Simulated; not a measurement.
## S on the Mo site in monolayer 1H MoS2

Calculation: PBE, PAW (plane waves to 420 eV). Details: 48-site cell; 3×3×1 Γ-centred k-points; start: the Mo site; finite-size errors of tenths of an eV.

Neighbours after relaxation, in Å: of the S atom: S 2.30, S 2.30, S 2.31, S 2.31, Mo 2.61, Mo 2.61.

Formation energies E_f are those of the neutral cell. Chemical conditions: Mo-rich (Δμ(Mo) = 0.00 eV, Δμ(S) = -1.35 eV; only phases computed here count, gases as isolated molecules at 0 K); S-rich (Δμ(Mo) = -2.70 eV, Δμ(S) = 0.00 eV; only phases computed here count, gases as isolated molecules at 0 K). Reference phases: Mo: bcc Mo, S: S8 molecule in a box.

```
charge         moment (μB)  point group  largest move off a lattice site (Å)  E_f, Mo-rich (eV)  E_f, S-rich (eV)
------  ------------------  -----------  -----------------------------------  -----------------  ----------------
0       not spin-polarised          C2v                                 0.77               7.54              3.50
```

Point groups are those of the whole cell at tolerances of 0.03 and 0.1 Å ("near" where only the looser one holds); none is given for unsettled states.

All states together cost about 100 core-minutes (a rough figure).
